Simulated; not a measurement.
## Ti-slab (3×3) on MoS2 (√7×√7), twisted by 40.9° (MoS2 trigonal-prismatic (1H); the planes next to the gap being S below and Ti above; layers strained to one cell); the local minimum reached from a spacing of 2.9 Å, and another start can end elsewhere

All values below come from PBE+D3(BJ) (plane waves to 420 eV, PAW). Spin–orbit coupling is left out; the runs are not spin-polarised. Its k-point mesh 5×5×1, Fermi–Dirac width 0.05 eV. A dipole correction is on. The cell was fixed, and the upper two Ti layers could relax only along the normal.

| Item | Value |
|---|---|
| height from the highest S to the lowest Ti atom at the gap (the facing Ti layer is buckled) | 1.69 Å |
| step of the vacuum level across the stack (top less bottom) | -0.20 eV |
| in-plane strain of Ti-slab against the same thin slab relaxed alone | -3.4 % |
| interaction energy of the frozen layers | -186.2 meV/Å² |
| interaction energy without the D3 term at this geometry | -103.3 meV/Å² |
| work functions of the lower and upper faces | 4.73 and 4.53 eV |
| estimate of the barrier from a rigid shift of the sheet's edges | withheld, since binding this strong or this close can mix the sheet's bands with the metal's |
| work function of the Ti-slab alone, frozen as in the stack, at the face that meets MoS2 | 4.29 eV |
| electron barrier by the Schottky–Mott rule, from the layers frozen as in the stack | 0.17 eV |

```
CELL_PARAMETERS angstrom
      8.34465     0.00000     0.00000
     -4.17233     7.22668     0.00000
      0.00000     0.00000    30.92000
ATOMIC_POSITIONS crystal
  S  0.33333 0.66667 0.30526
  S  0.19555 0.95257 0.30345
  S  0.47404 0.38129 0.30299
  S  0.75701 0.80445 0.30345
  S  0.61871 0.09275 0.30299
  S  0.90725 0.52596 0.30299
  S  0.04743 0.24299 0.30345
  Mo 0.38594 0.90887 0.35497
  Mo 0.23524 0.18956 0.35304
  Mo 0.52293 0.61406 0.35497
  Mo 0.81044 0.04569 0.35304
  Mo 0.66667 0.33333 0.35197
  Mo 0.95431 0.76476 0.35304
  Mo 0.09113 0.47707 0.35497
  S  0.33333 0.66667 0.40682
  S  0.19317 0.95630 0.40753
  S  0.47326 0.36431 0.40683
  S  0.76313 0.80683 0.40753
  S  0.63569 0.10895 0.40683
  S  0.89105 0.52674 0.40683
  S  0.04370 0.23687 0.40753
  Ti 0.10581 0.21480 0.48176
  Ti 0.10474 0.52965 0.46217
  Ti 0.10899 0.89419 0.48176
  Ti 0.43791 0.23168 0.47916
  Ti 0.47035 0.57509 0.46217
  Ti 0.42491 0.89526 0.46217
  Ti 0.76832 0.20623 0.47916
  Ti 0.79377 0.56209 0.47916
  Ti 0.78520 0.89101 0.48176
  Ti 0.22462 0.11203 0.55813
  Ti 0.22906 0.45163 0.54475
  Ti 0.22256 0.77094 0.54475
  Ti 0.55023 0.10382 0.54953
  Ti 0.55359 0.44977 0.54953
  Ti 0.54837 0.77744 0.54475
  Ti 0.88797 0.11259 0.55813
  Ti 0.89618 0.44641 0.54953
  Ti 0.88741 0.77538 0.55813
  Ti 0.11111 0.22222 0.63175
  Ti 0.11111 0.55556 0.62393
  Ti 0.11111 0.88889 0.63175
  Ti 0.44444 0.22222 0.63301
  Ti 0.44444 0.55556 0.62393
  Ti 0.44444 0.88889 0.62393
  Ti 0.77778 0.22222 0.63301
  Ti 0.77778 0.55556 0.63301
  Ti 0.77778 0.88889 0.63175
  Ti 0.22222 0.11111 0.70959
  Ti 0.22222 0.44444 0.69880
  Ti 0.22222 0.77778 0.69880
  Ti 0.55556 0.11111 0.70279
  Ti 0.55556 0.44444 0.70279
  Ti 0.55556 0.77778 0.69880
  Ti 0.88889 0.11111 0.70959
  Ti 0.88889 0.44444 0.70279
  Ti 0.88889 0.77778 0.70959
```
